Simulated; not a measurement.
Structures of equal composition on the (100) surface of germanium: 1 pair of surface atoms bonded, C on one of 2 surface atoms, no caps; 1 pair of surface atoms bonded, C on one of 2 atoms under the surface, no caps. The slabs share one bottom face, and each structure is named by its start. These are constructed structures in small cells; real faces may alloy, dewet or reconstruct in larger ones, and not all known structures of the face are among them. Slabs of CGe19H2 a cell, Fermi-Dirac smearing of 0.025 eV. Bottom of the slabs: built like the top, H on every dangling bond, free. Relaxed from the named starts with such symmetry as they have, on meshes of like density; energies extrapolated to zero smearing; no spin-orbit coupling, no U. Spin-polarised runs, if any, are marked in brackets, and their order is one that fits the cell; the others ran without spin. Where a second, spin-polarised start was run, the lower counts.

Calculation: PBE (plane waves to 420 eV, PAW).

Q: Order them by energy per 1x1 cell (lowest first) at the level PBE.

A: 1 pair of surface atoms bonded, C on one of 2 surface atoms, no caps (0.000 eV), 1 pair of surface atoms bonded, C on one of 2 atoms under the surface, no caps (0.044 eV, a narrow gap of 0.11 eV by band count)
